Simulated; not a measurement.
A periodic model of amorphous Hf$_{18}$O$_{35}$F:

```
Hf18FO35
1.0
    8.87636     0.00000     0.00000
    0.00000     8.87636     0.00000
    0.00000     0.00000     8.87636
Hf O F
18 35 1
Direct
  0.50971   0.71405   0.70937
  0.36404   0.24772   0.62893
  0.18862   0.58027   0.57779
  0.66819   0.04582   0.65763
  0.33978   0.19182   0.08537
  0.07903   0.16252   0.41871
  0.74484   0.14211   0.23979
  0.83180   0.57086   0.86370
  0.23571   0.53216   0.92999
  0.02209   0.86362   0.12323
  0.58143   0.50471   0.15589
  0.61163   0.86483   0.06161
  0.02523   0.24204   0.79149
  0.94710   0.50080   0.22809
  0.39887   0.89489   0.34411
  0.76468   0.37873   0.55897
  0.09344   0.90259   0.77767
  0.87224   0.78754   0.44587
  0.24889   0.37599   0.47806
  0.11922   0.01769   0.97707
  0.15245   0.31365   0.97300
  0.70921   0.46070   0.34930
  0.61008   0.64618   0.94726
  0.26606   0.13275   0.29361
  0.19670   0.83521   0.26374
  0.57753   0.90670   0.82337
  0.79411   0.46653   0.06469
  0.37345   0.72034   0.51884
  0.80649   0.99828   0.07092
  0.68144   0.83866   0.55610
  0.50792   0.71001   0.21999
  0.82809   0.35166   0.80154
  0.89075   0.04467   0.73652
  0.58844   0.27254   0.66209
  0.44645   0.04089   0.53894
  0.95392   0.97858   0.34340
  0.36988   0.49684   0.72810
  0.98064   0.30686   0.56867
  0.70458   0.58320   0.67120
  0.37795   0.43961   0.08047
  0.41948   0.97626   0.08929
  0.05484   0.78879   0.58381
  0.09254   0.61097   0.09381
  0.56432   0.25302   0.15786
  0.75348   0.16107   0.46689
  0.06137   0.51868   0.76941
  0.94450   0.77395   0.90142
  0.98045   0.56992   0.44273
  0.27439   0.75018   0.81552
  0.84849   0.72517   0.22532
  0.16858   0.09959   0.64554
  0.62094   0.96068   0.28478
  0.96110   0.27275   0.25590
  0.39532   0.17381   0.85556
```

Methods: PBE, scalar-relativistic without spin-orbit coupling; r2SCAN, scalar-relativistic without spin-orbit coupling; HSE06, scalar-relativistic without spin-orbit coupling. Neutral PBE cell, which sets geometry, pressure and energy: sampling: a 2×2×2 Γ-centred mesh; Fermi-Dirac width 0.02 eV; collinear spin, started from a total moment of 1 μB. The usual formal charges leave 1 electrons over, so the level spacing at the Fermi energy parts defect or band states and needn't be the band gap. In the spin-polarised cell the level spacing at the Fermi energy can part levels of unlike spin. Exact exchange is cut at the faces of this 9 Å cell, which leaves hybrid gaps a finite-size error.

The cell was made by melting and quenching with the CHGNet potential and then relaxed with DFT. O and F atoms were pushed apart during the dynamics, to hinder bonds among them. The hot cell started wider than the set density and was brought back towards it in steps. It is the lowest in DFT energy of 2 quenches. It is a model cell: composition and starting density were chosen by hand, and all elements were melted together. No dispersion term was used. The simulated quench is rapid and tends to freeze in more defects than a deposited or slowly cooled glass has. A cell of this size samples the disorder only roughly. The volume was held where the preparation left it.

**Question.** Give the pressure, the energy against reference phases and the spacing of the highest filled and lowest empty levels.

**Answer.** 
```yaml
Pressure on a 2×2×2 Γ-centred mesh: -0.33 GPa
Largest force and stress component on that mesh (the relaxation ran on the zone centre alone): 0.19 eV/Å and 2.1 GPa
Energy relative to HfO2 (P2_1/c) + F2 gas + hcp Hf (no hafnium fluoride was among the phases computed, so the distance from the true stable mix is larger): 0.144 eV/atom
Level spacing at the Fermi energy on a 2×2×2 Γ-centred mesh (PBE): 0.53 eV
Level spacing at the Fermi energy at the zone centre (PBE): 0.64 eV
Level spacing at the Fermi energy at the zone centre (r2SCAN): 0.94 eV
Level spacing at the Fermi energy at the zone centre (HSE06): 1.47 eV
Distance between the nearest levels spread over more than a fifth of the atoms or a third of the atoms of their main element (six at least), here from the excess electron's level and so not the band gap of the oxide (PBE, zone centre): 0.64 eV
net_moment: 1.00 μB
```

**Question.** At PBE and the zone centre, how localised are the states just below and above the Fermi level (participation number: the atoms over which a state spreads)?

**Answer.** The highest filled state is spread over 8.9 atoms' worth, largest on Hf13, with weights by element (charge in smoothed Voronoi cells) Hf 0.57, O 0.41, F 0.03. The lowest empty state is spread over 19.3 atoms' worth, largest on Hf2, with weights by element (charge in smoothed Voronoi cells) Hf 0.56, O 0.42, F 0.02.

Cut-offs for bonds: Hf-Hf 3.34 Å, Hf-O 2.84 Å, Hf-F 2.55 Å, O-O 1.58 Å, O-F 1.48 Å, F-F 1.37 Å. Two cations that share two anions don't count as bonded, nor two that share one unless they lie closer than Hf-Hf 3.25 Å.

Added carriers, by PBE, scalar-relativistic without spin-orbit coupling on the zone centre alone. Charged cells keep the cell fixed and stand in a uniform background, with no image correction, at a width of 0.01 eV; where the count is odd the moment is locked at 1 μB, unless the neutral cell bore moments. Each starts from the undistorted neutral geometry alone. PBE's self-interaction favours spread-out carriers, so it can miss traps that a hybrid finds.

**Question.** What happens at PBE when the cell takes an extra electron and the atoms relax?

**Answer.** Relaxation lowers the charged cell by 0.23 eV. The largest moves are O21 0.22 Å, Hf9 0.20 Å, O48 0.16 Å, O37 0.15 Å. Bonds broken: Hf16-O48. Made neutral again at that geometry, the cell lies +0.51 eV from the neutral start.

**Question.** What happens at PBE when the cell takes a hole and the atoms relax?

**Answer.** Relaxation lowers the charged cell by 0.61 eV. The largest moves are O21 0.31 Å, Hf13 0.29 Å, F54 0.15 Å, O46 0.15 Å. Bonds broken: Hf13-O46. Made neutral again at that geometry, the cell lies +0.27 eV from the neutral start.

A PBE run started with 1 μB on atoms that lack a bond or may hold spare charge kept moments, at no lower energy.
